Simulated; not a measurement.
The reference is Nb in the bcc (W type) structure (space group Im-3m, No. 229; relaxed with 0.1 eV smearing).

```yaml
crystal:
  lattice:
    - [-1.65574, 1.65574, 1.65574]
    - [1.65574, -1.65574, 1.65574]
    - [1.65574, 1.65574, -1.65574]
  atoms:
    - { symbol: Nb, position: [0.00000, 0.00000, 0.00000] }
```

Cartesian axes are those of the cell as printed.

Level of theory: PBE, PAW, cutoff 420 eV, scalar-relativistic without spin-orbit coupling.

For the base:

| Quantity | Value |
|---|---|
| Pressure | 0.0 GPa |
| Shortest interatomic distance | 2.868 Å |

Perturbation: uniaxial strain ε_zz = +2.50 %, all other strain components held at zero; the atoms relax in the strained cell.

### Question
What happens to the pressure?

### Answer
The pressure (mean of the normal stresses, compression positive) goes from zero to -3.9 GPa.

### Question
What does the calculation give for the shortest interatomic distance after the change?

### Answer
The shortest interatomic distance grows by 0.024 Å to 2.892 Å.

### Question
Estimate the effect on the energy relative to the base.

### Answer
The energy increases by 8.3 meV/atom.

Stability against distortions was not tested. The final runs are not spin-polarised.
